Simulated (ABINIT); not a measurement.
ABINIT run on CaF2 (Fm-3m, 3 atoms in the cell): self-consistent single point.

Computed with PBEsol, PAW (JTH v2.0 PBE PAW, files made for PBE) (plane waves; ABINIT).

```
CELL_PARAMETERS angstrom
      0.00000     2.69045     2.69045
      2.69045     0.00000     2.69045
      2.69045     2.69045     0.00000
ATOMIC_POSITIONS crystal
  Ca 0.00000 0.00000 0.00000
  F  0.75000 0.75000 0.75000
  F  0.25000 0.25000 0.25000
```

Reference input (self-consistent single point, DFT, PBE, plane waves, PAW (JTH v2.0 PBE PAW)): pseudos = [Ca.GGA_PBE-JTH.xml, F.GGA_PBE-JTH.xml]; ecut = 24 Ha; pawecutdg = 48 Ha; pawxcdev = 0; occopt = 1; ngkpt = 11 11 11; nshiftk = 1; shiftk = 0 0 0; potentials = JTH v2.0 PBE PAW; nband = 14; kptopt = 1; nstep = 100. This run's input differs from it in these lines:

```diff
@@ -20,2 +20,3 @@
 pawxcdev 0
+ixc -116133
 occopt 1
```

The program printed (abridged):

```
--- !BeginCycle
solver: {iscf: 17, nstep: 100, nline: 4, wfoptalg: 10, }
tolerances: {tolvrs: 1.00E-10, }
...

     iter   Etot(hartree)      deltaE(h)  residm     nres2
 ETOT  1  -85.888580049490    -8.589E+01 7.773E-02 1.904E+01
 ETOT  2  -85.896966414681    -8.386E-03 7.157E-02 1.139E+01
 ETOT  3  -85.889344141727     7.622E-03 4.744E-03 7.122E-01
 ETOT  4  -85.889954746515    -6.106E-04 2.325E-03 2.411E-02
 ETOT  5  -85.890097539801    -1.428E-04 1.815E-03 3.563E-03
   [... 2 lines left out ...]
 ETOT  8  -85.890173860711    -6.641E-08 9.221E-04 3.864E-07
 ETOT  9  -85.890173865521    -4.810E-09 8.752E-04 1.566E-08
 ETOT 10  -85.890173865602    -8.107E-11 5.240E-04 6.734E-10
 ETOT 11  -85.890173865604    -2.117E-12 5.713E-04 4.075E-11
 At SCF step   11       nres2   =  4.08E-11 < tolvrs=  1.00E-10 =>converged.

 Cartesian components of stress tensor (hartree/bohr^3)
  sigma(1 1)= -5.42753319E-05  sigma(3 2)=  0.00000000E+00
  sigma(2 2)= -5.42753319E-05  sigma(3 1)=  0.00000000E+00
  sigma(3 3)= -5.42753319E-05  sigma(2 1)=  0.00000000E+00

 ----iterations are completed or convergence reached----

 reduced coordinates (array xred) for    3 atoms
       0.000000000000      0.000000000000      0.000000000000
       0.750000000000      0.750000000000      0.750000000000
       0.250000000000      0.250000000000      0.250000000000
 cartesian forces (eV/Angstrom) at end:
    1      0.00000000000000    -0.00000000000000    -0.00000000000000
    2     -0.00000000000000     0.00000000000000     0.00000000000000
   [... lines left out ...]
 Fermi (or HOMO) energy (eV) =   0.80998   Average Vxc (eV)= -10.01366
   [... lines left out ...]
local_psp           : -7.25388005120322E+01
total_energy        : -8.58901736331919E+01
total_energy_eV     : -2.33719048453484E+03
...

-Cartesian components of stress tensor (GPa)         [Pressure=  1.5968E+00 GPa]
- sigma(1 1)= -1.59683513E+00  sigma(3 2)=  0.00000000E+00
- sigma(2 2)= -1.59683513E+00  sigma(3 1)=  0.00000000E+00
- sigma(3 3)= -1.59683513E+00  sigma(2 1)=  0.00000000E+00

 Calculation completed.
```

The run converged in 11 iterations. Against the reference run the pressure goes from 6.03 to 1.60 GPa and the gap on the mesh goes from 7.573 to 7.377 eV.

The starting cell comes from a database of computed structures (which also holds hypothetical and non-ambient phases and stackings), without a prior relaxation at this level. Its lattice was rescaled by a random factor within 2.5 % of one. The potentials were made for another functional than the one used.
